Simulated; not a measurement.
# Variants of one calculation on Cd (P6/mmm, 3 atoms in the cell)

```cif
data_Cd3
_chemical_formula_sum 'Cd3'
_space_group_name_H-M_alt 'P 1'
_space_group_IT_number 1
_cell_length_a 4.95777
_cell_length_b 4.95777
_cell_length_c 3.01540
_cell_angle_alpha 90.000
_cell_angle_beta 90.000
_cell_angle_gamma 120.000
loop_
_space_group_symop_operation_xyz
  'x, y, z'
loop_
_atom_site_label
_atom_site_type_symbol
_atom_site_fract_x
_atom_site_fract_y
_atom_site_fract_z
_atom_site_occupancy
Cd1 Cd 0.00000 0.00000 0.00000 1
Cd2 Cd 0.33333 0.66667 0.50000 1
Cd3 Cd 0.66667 0.33333 0.50000 1
```

Base run A: PBE run with an electronic-structure code, self-consistent single point.

Its settings: basis.ecutwfc = 420 eV; kpoints.mp_grid.grid = 8 8 11; hamiltonian.xc = pbe; hamiltonian.pseudopotentials = {kind: paw} (the program's default PAW files); scf.occupations.method = gaussian; scf.occupations.width = 0.272 eV.

The starting cell was generated: these elements placed on a structure prototype, without a prior relaxation; it need not be a known phase or ordering of this composition. In the base run, with a pressure of about 5 GPa the cell is away from its equilibrium volume at this level. The program's pressure includes its estimate of the finite-basis (Pulay) stress.

ΔF is the free energy per atom less that of run A. A dash stands where there is no value to compare (another energy zero or no entropy term, no result, no spin, no clean gap, or a mesh too coarse for one). Total energies depend on the potentials, the functional and any Hubbard or dispersion term, so they are compared only between runs that share all of them.

Runs:
- B: hamiltonian.dispersion: default → d4 [PBE-D4]
- C: scf.occupations.method: gaussian → cold; scf.occupations.width: 0.272 eV → 0.05 eV
- D: scf.occupations.width: 0.272 eV → 0.03 eV
- E: kpoints.mp_grid.grid: 8 8 11 → 9 9 12
- F: hamiltonian.xc: pbe → rpbe [RPBE]
- G: scf.occupations.width: 0.272 eV → 0.025 eV
- H: scf.mixing.algorithm: default (the program chose MSR1) → anderson; scf.mixing.beta: default → 0.05
- I: scf.mixing.preconditioner: default (the program chose Kerker) → kerker
- J: scf.mixing.algorithm: default (the program chose MSR1) → msr1

```csv
run,ΔF (meV/atom),pressure (GPa),k-points
A,0.00,4.90,60
B,–,2.03,60
C,6.3,4.85,60
D,6.3,4.86,60
E,2.8,4.99,84
F,–,7.58,60
G,6.3,4.86,60
H,0.00,4.90,60
I,0.00,4.90,60
J,0.00,4.90,60
```

Run E against A: The free energy rises by 2.8 meV/atom and the pressure moves little (4.90 to 4.99 GPa).

Run G against A: The free energy rises by 6.3 meV/atom and the pressure stays near 4.86 GPa while the zz stress (positive for compression) goes from 4.71 to 4.09 GPa. So narrow a width needs a denser k-mesh in a metal, and none was run with it, so this change in stress may come largely from the mesh.

Run B against A: The pressure goes from 4.90 to 2.03 GPa.

Keys are those of the program.
